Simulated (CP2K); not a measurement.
## How far to go with the k-point mesh: a (100) slab of P2Ru (cut from a parent of space group no. 58; 6 atoms in the cell)

```
RuP2
1.0
    5.92973     0.00000     0.00000
    0.00000     2.91201     0.00000
    0.00000     0.00000    18.23510
P Ru
4 2
Cartesian
  5.18146   1.45600   7.00000
  0.74827   1.45600   8.66720
  3.71314   0.00000   9.56779
  2.21659   0.00000  11.23510
  2.96487   1.45600   7.83360
  0.00000   0.00000  10.40150
```

Method of the run: LDA (Pade form), GPW, DZVP-MOLOPT-SR-GTH basis, GTH-PADE potentials (GTH_POTENTIALS) run with CP2K.

Base settings: CUTOFF = 500 Ry; REL_CUTOFF = 50 Ry; SMEAR/METHOD = FERMI_DIRAC; ELECTRONIC_TEMPERATURE = 580.23 K; KPOINTS/SCHEME = MONKHORST-PACK 2 4 1; GAMMA_CENTERED = T; XC_FUNCTIONAL = PADE; P/BASIS_SET = DZVP-MOLOPT-SR-GTH-q5; P/POTENTIAL = GTH-PADE-q5; Ru/BASIS_SET = DZVP-MOLOPT-SR-GTH-q16.

Moved along: GAMMA_CENTERED.

Only quantities that move along the ladder and can be compared are tabulated.

The starting cell comes from a database of computed structures (which also holds hypothetical and non-ambient phases and stackings), without a prior relaxation at this level. The slab is cut from that crystal, and its faces are unrelaxed. Its lattice was rescaled by up to half a per cent. Spin polarisation is off. Values carry the incompleteness of an atom-centred basis. In the base run, forces exceed 1 eV/Å. Without a gap this mesh is coarse (it stands for a supercell whose shortest in-plane vector is 12 Å).

Steps (KPOINTS/SCHEME): MONKHORST-PACK 1 2 1; MONKHORST-PACK 2 3 1; MONKHORST-PACK 2 4 1; MONKHORST-PACK 2 5 1; MONKHORST-PACK 3 5 1; MONKHORST-PACK 3 6 1; MONKHORST-PACK 4 7 1; MONKHORST-PACK 4 8 1; MONKHORST-PACK 5 10 1; MONKHORST-PACK 6 11 1; MONKHORST-PACK 7 13 1; MONKHORST-PACK 8 15 1; MONKHORST-PACK 9 18 1; MONKHORST-PACK 11 21 1; MONKHORST-PACK 12 25 1; MONKHORST-PACK 14 29 1.

What is the coarsest KPOINTS/SCHEME that holds the free energy within 2 meV/atom of the last step, with all finer ones?

MONKHORST-PACK 7 13 1; the step before is off by 2.9 meV/atom.

What is the coarsest KPOINTS/SCHEME that holds the forces within 0.02 eV/Å of the last step, with all finer ones?

MONKHORST-PACK 8 15 1; the step before is off by 0.035 eV/Å.

```tsv
KPOINTS/SCHEME	free energy less the last step's (meV/atom)	largest difference of a force vector from the last step's (eV/Å)
MONKHORST-PACK 1 2 1	-235.19	1.401
MONKHORST-PACK 2 3 1	74.08	0.321
MONKHORST-PACK 2 4 1	-35.70	0.256
MONKHORST-PACK 2 5 1	-11.21	0.313
MONKHORST-PACK 3 5 1	15.78	0.181
MONKHORST-PACK 3 6 1	6.44	0.179
MONKHORST-PACK 4 7 1	-4.17	0.085
MONKHORST-PACK 4 8 1	9.86	0.039
MONKHORST-PACK 5 10 1	-2.28	0.066
MONKHORST-PACK 6 11 1	2.92	0.027
MONKHORST-PACK 7 13 1	0.26	0.035
MONKHORST-PACK 8 15 1	-0.60	0.008
MONKHORST-PACK 9 18 1	-0.38	0.011
MONKHORST-PACK 11 21 1	-0.06	0.008
MONKHORST-PACK 12 25 1	0.05	0.006
MONKHORST-PACK 14 29 1	0.00	0.000
```
